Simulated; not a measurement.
AlN (Fm-3m, No. 225, 2 atoms in the cell; start mp-1330; rock-salt structure, the high-pressure phase; AlN is wurtzite at ambient pressure)

Calculation: PBE0 form with 20 % exact exchange (PAW).

Numerical settings: plane-wave cutoff 460 eV, 10×10×10 k mesh, Fermi–Dirac smearing 0.01 eV, scalar-relativistic PAW data made under PBE.

Cell (relaxed with PBEsol):

```cif
data_AlN
_chemical_formula_sum 'Al1 N1'
_space_group_name_H-M_alt 'P 1'
_space_group_IT_number 1
_cell_length_a 2.86046
_cell_length_b 2.86046
_cell_length_c 2.86046
_cell_angle_alpha 60.000
_cell_angle_beta 60.000
_cell_angle_gamma 60.000
loop_
_space_group_symop_operation_xyz
  'x, y, z'
loop_
_atom_site_label
_atom_site_type_symbol
_atom_site_fract_x
_atom_site_fract_y
_atom_site_fract_z
_atom_site_occupancy
Al1 Al 0.50000 0.50000 0.50000 1
N1 N 0.00000 0.00000 0.00000 1
```

- band gap: 6.33 eV (on the SCF k mesh) (indirect)
- smallest direct gap on the k points sampled: 7.45 eV

Note: cell and atoms aren't relaxed at this level (pressure -1.5 GPa).

Computed values are for the static lattice.

Cost on a shared machine: very roughly 50 core-seconds.

A start named mp-… is a Materials Project structure, which need not be a measured phase.
